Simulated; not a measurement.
Base system: ZrS2 in the CdI2 type structure (space group P-3m1, No. 164; a = 3.635 Å, c = 5.720 Å; layered, stacked along the Cartesian z axis). Axes: x lies along a and z along c of the hexagonal cell.

Level of theory: PBE-D3(BJ), spin-orbit coupling left out.

For the base:

- Valence-band top at Γ = 0.00, -0.24, -0.24 eV
- Smallest direct gap = 1.41 eV
- Band gap = 0.66 eV
- Pressure = 0.00 GPa

The change: the cell is compressed by 1.00 % along x with no lateral relaxation, atoms relaxed at fixed cell.

### Question
What does the calculation give for the valence-band top at Γ, smallest direct gap, band gap and pressure after the change?

### Answer
The valence-band top at Γ (three highest levels, from the VBM) changes from 0.00, -0.24, -0.24 eV to 0.00, -0.19, -0.24 eV; the smallest direct gap falls by 0.02 eV to 1.39 eV; the band gap shrinks by 0.064 eV to 0.59 eV; the pressure (mean of the normal stresses, compression positive) goes from zero to 0.58 GPa.

The cells carry an imposed strain or load. Stability against distortions was not tested.
